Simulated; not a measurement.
# 3 layers of WSe2, started at antiparallel, shifted by (1/3,2/3) (WSe2 trigonal-prismatic (1H); facing Se atop Se, which symmetry holds and which is mostly a maximum against sliding)

Methods: PBE+D3(BJ) (plane waves to 420 eV, PAW); PBE+D3(BJ) with spin-orbit coupling (plane waves to 420 eV, PAW). Geometries and values that name no level are of the first. Values not marked SOC have no spin–orbit coupling. Its k-point mesh 12×12×1, Fermi–Dirac width 0.01 eV. A dipole correction is on.

| Quantity | Result |
|---|---|
| gap between facing atomic planes | 3.61, 3.61 Å |
| step of the vacuum level across the stack (top less bottom) | 0.00 eV |
| PBE gap over the mesh and listed points off it | 1.42 eV, indirect (lowest direct gap 1.66 eV) |
| valence and conduction edges under the vacuum level of the lower face | 5.06 and 3.64 eV |
| PBE+SOC gap at the same geometry | 1.16 eV |

```yaml
crystal:
  lattice:
    - [3.28548, 0.00000, 0.00000]
    - [-1.64274, 2.84531, 0.00000]
    - [0.00000, 0.00000, 34.28000]
  atoms:
    - { symbol: Se, position: [0.66667, 0.33333, 0.24740] }
    - { symbol: W, position: [0.33333, 0.66667, 0.29653] }
    - { symbol: Se, position: [0.66667, 0.33333, 0.34563] }
    - { symbol: Se, position: [0.66667, 0.33333, 0.45092] }
    - { symbol: W, position: [0.00000, 0.00000, 0.50000] }
    - { symbol: Se, position: [0.66667, 0.33333, 0.54908] }
    - { symbol: Se, position: [0.66667, 0.33333, 0.65437] }
    - { symbol: W, position: [0.33333, 0.66667, 0.70347] }
    - { symbol: Se, position: [0.66667, 0.33333, 0.75260] }
```
